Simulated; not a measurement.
Unnamed-code run on Ta3Ru (Fm-3m, 4 atoms in the cell): self-consistent single point.

Method: PBEsol with spin-orbit coupling, PAW files made with PBE (plane waves; the unnamed code).

```yaml
crystal:
  lattice:
    - [0.00000, 3.24822, 3.24822]
    - [3.24822, 0.00000, 3.24822]
    - [3.24822, 3.24822, 0.00000]
  atoms:
    - { symbol: Ta, position: [0.25000, 0.25000, 0.25000] }
    - { symbol: Ta, position: [0.75000, 0.75000, 0.75000] }
    - { symbol: Ta, position: [0.50000, 0.50000, 0.50000] }
    - { symbol: Ru, position: [0.00000, 0.00000, 0.00000] }
```

Reference input (self-consistent single point, DFT, PBEsol, plane waves, PAW files made with PBE): basis.ecutwfc = 420 eV; kpoints.mp_grid.grid = 9 9 9; hamiltonian.xc = pbesol; hamiltonian.pseudopotentials = {kind: paw} (the program's default PAW files); scf.occupations.method = fermi_dirac; scf.occupations.width = 0.05 eV. This run's input differs from it in these lines:

Unnamed-code input:
```diff
@@ -16,3 +16,6 @@
   xc: pbesol
-  pseudopotentials: { paw: { folder: ./paw }, kind: paw }
+  pseudopotentials: { paw: { folder: ./paw }, kind: paw_fr }
+magnetization:
+  noncollinear: true
+  spin_orbit: true
 scf:
```

Output, abridged:

```
SCF iter   1: F=—  HF=-35319.062192 eV  |F-HF|=—  |Δ(HF+E_count)|=         —  Δρ=2.56e-1  dr2=9.46e1  dr2_m=0.00e0 (ungated)  ethr=3.10e-3  |M|=0.00e0 ∫|m|=0.00e0 μB  |m|>n=0.0e0 m-floor=0.0e0 τ_xc=0.0e0  β_m=0.30  ⟨swp⟩=5.7  Hψ=5322  notcnv=0
all-band conjugate gradients solve this SCF's bands
preconditioner: auto → Kerker (q_TF=auto, 2.630 Å⁻¹)
spin=Noncollinear: Kerker preconditioning applied to the charge; magnetization (m_x, m_y, m_z) channels mix plain (no charge-response kernel on spin).
   [... lines left out ...]
SCF iter   8: F=—  HF=-35307.488367 eV  |F-HF|=—  |Δ(HF+E_count)|=   1.20e-6  Δρ=3.32e-5  dr2=6.51e-7  dr2_m=0.00e0 (ungated)  ethr=1.23e-8  |M|=0.00e0 ∫|m|=0.00e0 μB  |m|>n=0.0e0 m-floor=0.0e0 τ_xc=0.0e0  β_m=0.95  ⟨swp⟩=2.0  Hψ=1523  notcnv=0  defer=78
SCF iter   9: F=-35307.488367 eV  HF=-35307.488367 eV  |F-HF|=4.24e-8  |Δ(HF+E_count)|=   1.33e-7  Δρ=9.74e-6  dr2=5.64e-8  dr2_m=0.00e0 (ungated)  ethr=1.82e-10  |M|=0.00e0 ∫|m|=0.00e0 μB  |m|>n=0.0e0 m-floor=0.0e0 τ_xc=0.0e0  ⟨swp⟩=11.0  Hψ=4567  notcnv=0
SCF 1 converged in 9 iterations: F = -35307.488367 eV  dr2 = 5.64e-8
Magnetization: |M| = 0.0000 μB,  M = (+0.0000, +0.0000, +0.0000) μB
Absolute magnetization: 0.0000 μB (∫|m|)
  site 0: m = (+0.0000, +0.0000, +0.0000) μB, |m| = 0.0000 μB  (R = 1.16 Å)
  site 1: m = (+0.0000, +0.0000, +0.0000) μB, |m| = 0.0000 μB  (R = 1.16 Å)
  site 2: m = (+0.0000, +0.0000, +0.0000) μB, |m| = 0.0000 μB  (R = 1.16 Å)
  site 3: m = (+0.0000, +0.0000, +0.0000) μB, |m| = 0.0000 μB  (R = 1.16 Å)
Free energy (F): -35307.488367 eV
Internal energy: -35307.469818 eV  (E = F + TS)
E sigma→0 (E₀):  -35307.479092 eV
Entropy (-TS):   -0.018549 eV (-4.637 meV/atom)
Fermi energy:    19.135045 eV
--- Forces (eV/Å), atoms counted from 1 ---
  atom   1  Ta    -0.00000000     0.00000000     0.00000000
   [... zero for the other atoms too ...]
--- Stress (GPa, compression-positive) ---
      -10.476582       0.000000      -0.000000
        0.000000     -10.476582       0.000000
        0.000000       0.000000     -10.476582
  P = ⅓ Tr σ = -10.4766 GPa (-104.766 kbar)
  The stress holds the Pulay correction. Without it, at fixed plane waves, as pw.x and ABINIT print it: P = -10.6283 GPa
```

The run converged in 9 iterations. Against the reference run the pressure hardly changes (-10.52 to -10.48 GPa).

The starting cell comes from a database of computed structures (which also holds hypothetical and non-ambient phases and stackings), without a prior relaxation at this level. Its lattice was rescaled by a random factor within 2.5 % of one. With a pressure of about -10 GPa the cell is away from its equilibrium volume at this level. The unnamed code's pressure includes its estimate of the finite-basis (Pulay) stress.
